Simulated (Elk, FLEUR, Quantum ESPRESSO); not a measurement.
One structure in several programs: NdAsPd (P6_3/mmc, 6 atoms in the cell)

Self-consistent single point.

```yaml
crystal:
  lattice:
    - [4.36153, 0.00000, 0.00000]
    - [-2.18077, 3.77720, 0.00000]
    - [0.00000, 0.00000, 7.83037]
  atoms:
    - { symbol: Nd, position: [0.00000, 0.00000, 0.50000], spin: 3.0 }
    - { symbol: Nd, position: [0.00000, 0.00000, 0.00000], spin: 3.0 }
    - { symbol: As, position: [0.66667, 0.33333, 0.25000] }
    - { symbol: As, position: [0.33333, 0.66667, 0.75000] }
    - { symbol: Pd, position: [0.33333, 0.66667, 0.25000] }
    - { symbol: Pd, position: [0.66667, 0.33333, 0.75000] }
```
(The spins are starting values, not results.)

All programs got the same cell, k-point mesh and kind of occupations, and the same starting moments (in Quantum ESPRESSO's words: occupations = smearing; smearing = gauss; degauss = 0.0099958 Ry; nspin = 2; K_POINTS = automatic 5 5 3 0 0 0); potentials, basis and cutoffs are each program's usual ones.

```
code                                                                                                          model  size of the net moment (μB/atom)           cutoff
----------------  -------------------------------------------------------------------------------------------------  --------------------------------  ---------------
Quantum ESPRESSO                                               PBEsol, SSSP 1.1.2 efficiency (PBE) pseudopotentials                              1.05            60 Ry
Elk               PBEsol, all-electron FP-LAPW, Elk's shipped species files, APW+lo basis with extra local orbitals                              1.05       rgkmax 7.5
FLEUR                                               PBEsol, all-electron FLAPW (FLEUR), scalar-relativistic valence                              1.05  Kmax 3.8 1/bohr
```

The spread over the programs that give each value: size of the net moment within 0.01 μB/atom.

The starting cell comes from a database of computed structures (which also holds hypothetical and non-ambient phases and stackings), without a prior relaxation at this level. On Quantum ESPRESSO's run: Spin-orbit coupling is off. The magnetic order is the one reached from the typed start; others were not searched systematically. With U or open f shells several self-consistent states can exist. The f electrons are in the valence without U or exact exchange, which can misplace them near the Fermi level. Spin-orbit terms, which matter for f shells, are left out. In the base run, with a pressure of about -3 GPa the cell is away from its equilibrium volume at this level.

Problem. The net moments agree to the printed digits. What could still make results of these programs differ, and what cannot be compared?

Solution. Small differences can come from the potentials, where these differ, and from what each basis and cutoff leave unconverged. The valence holds different numbers of electrons (Quantum ESPRESSO 74, FLEUR 90). The zero of total energies and Fermi levels follows the potentials and each program's conventions, so they are not compared here. Elk and FLEUR treat all electrons, but the usual bases taken here (sphere radii, linearisation, local orbitals, empty states) were not tested for convergence, so the values are no reference for the others. Site moments depend on each program's spheres or projections; the total moment of the cell does not.

Left out of this page: unnamed code (with a known weakness of the program).
